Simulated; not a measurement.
Amorphous Al30O33N8

The cell was made by melting and quenching with the CHGNet potential and then relaxed with DFT. O and N atoms were pushed apart under 1.9 Å during the dynamics, to hinder bonds among them. The hot cell started wider than the set density and was brought back towards it in steps. It is the lowest in DFT energy of 2 quenches. It is a model cell: composition and starting density were chosen by hand, and all elements were melted together. No dispersion term was used. It was annealed in between by ab initio MD, 121 steps of 2.0 fs from 1760 K. Cycles of charging and discharging annealed it further.

Methods: PBE, scalar-relativistic without spin-orbit coupling; r2SCAN, scalar-relativistic without spin-orbit coupling; HSE06, scalar-relativistic without spin-orbit coupling. Geometry, pressure, stress and energy are those of the PBE run. Its sampling: a 2×2×2 Γ-centred mesh; Fermi-Dirac width 0.02 eV; no spin polarisation. Other functionals are single points at the zone centre (r2SCAN at 500 eV; exact exchange cut at the cell's faces), free to take moments where seeds were set. At PBE the levels at the filled edge of the gap are localised (band-tail or defect states), and the nearest spread-out levels lie 3.1 eV apart at the zone centre.

```yaml
number_of_atoms_in_the_cell: 71
Density (held, not predicted): 2.86 g/cm³
volume_per_atom: 11.86 Å^3
Pressure on a 2×2×2 Γ-centred mesh: 3.88 GPa
Largest force and stress component on that mesh (the relaxation ran on the zone centre alone): 0.03 eV/Å and 7.7 GPa
Level gap on a 2×2×2 Γ-centred mesh (PBE): 1.61 eV
Level gap at the zone centre (PBE): 1.59 eV
Level gap at the zone centre (r2SCAN): 2.01 eV
Level gap at the zone centre (HSE06): 2.88 eV
```

Neighbours within Al-Al 2.66 Å, Al-O 2.24 Å, Al-N 2.32 Å, O-O 1.58 Å, O-N 1.64 Å, N-N 1.70 Å count as bonded. Two cations that share two anions don't count as bonded, nor two that share one unless they lie closer than Al-Al 2.59 Å.

```yaml
Mean coordination of Al by anions: 4.23 (23 with 4, 7 with 5)
Mean coordination of O: 2.94 (3 with 2, 29 with 3, 1 with 4)
Mean coordination of N: 3.75 (2 with 3, 6 with 4)
Mean Al-O bond: 1.818 Å (spread 0.075 Å, 97 counted)
Mean Al-N bond: 1.887 Å (spread 0.080 Å, 30 counted)
```

Its density started from a set value of 2.86 g/cm³. The simulated quench (nominally 150 K/ps over its main leg) is rapid and tends to freeze in more defects than a deposited or slowly cooled glass has. A cell of this size samples the disorder only roughly. The volume was held where the preparation left it, at a PBE pressure of 3.9 GPa. Stress components on the final sampling reach 7.7 GPa. Cycles of charging lowered its energy after that relaxation.
